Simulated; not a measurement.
Start from SiO2 (space group P3_221, No. 154).

```
SiO2
1.0
    5.02211     0.00000     0.00000
   -2.51105     4.34927     0.00000
    0.00000     0.00000     5.51028
Si O
3 6
Cartesian
  1.19708   2.07341   0.00000
  2.62794   0.00000   3.67352
 -1.31397   2.27586   1.83676
  1.68219   0.69218   4.80377
  3.58157   1.11073   2.96701
 -0.24165   1.80291   0.70651
  1.07051   3.23855   4.38003
 -0.82887   3.65709   2.54327
  2.26941   2.54637   1.13025
```

Cartesian axes are those of the cell as printed.

All numbers come from PBE, PAW, 420 eV (no spin-orbit coupling).

Before the change:

- Band gap = 5.68 eV
- Pressure = 0.00 GPa
- Gap character = indirect, K → Γ
- Electron mass = 0.51 mₑ (at Γ)

It is then changed as follows: the cell is stretched by 2.25 % along z with no lateral relaxation; the atoms relax in the strained cell.

Q: Estimate the effect on the band gap, pressure, gap character and electron mass.

A: The band gap drops by 0.08 eV, from 5.68 eV to 5.60 eV; the pressure (mean of the normal stresses, compression positive) goes from zero to -0.75 GPa; the gap character goes from indirect, K → Γ to indirect, M → Γ; the electron mass changes from 0.51 mₑ (at Γ) to 0.49 mₑ along z, 0.52 mₑ across (at Γ).

Effective masses come from finite differences of ±0.01 Å⁻¹. Gaps are read on the SCF mesh and a high-symmetry path. Stability against distortions was not tested.
